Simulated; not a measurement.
How the cohesive energy of TiCu (P4/nmm, No. 129) moves with the method

No measured value is used here.

Question: Put these levels in order of the cohesive energy that they give for TiCu (P4/nmm, No. 129), smallest first: PBE, PBEsol, r²SCAN.

Answer: r²SCAN (4.43 eV/atom), PBE (4.55 eV/atom), PBEsol (5.10 eV/atom)

Unless a cell is named, each level is at its own relaxed cell (PBE 14.44, PBEsol 13.82, r²SCAN 14.12 Å³/atom).

The energies are relative to free, spin-polarised atoms. At all three levels the Ti atom has a moment of 4 μB, whereas the real atom's ground state (3d²4s², a triplet) has 2 μB. Cutoffs differ between the levels. The program's density-functional and Hartree–Fock values are scalar-relativistic unless marked +SOC, with PAW data made under PBE.
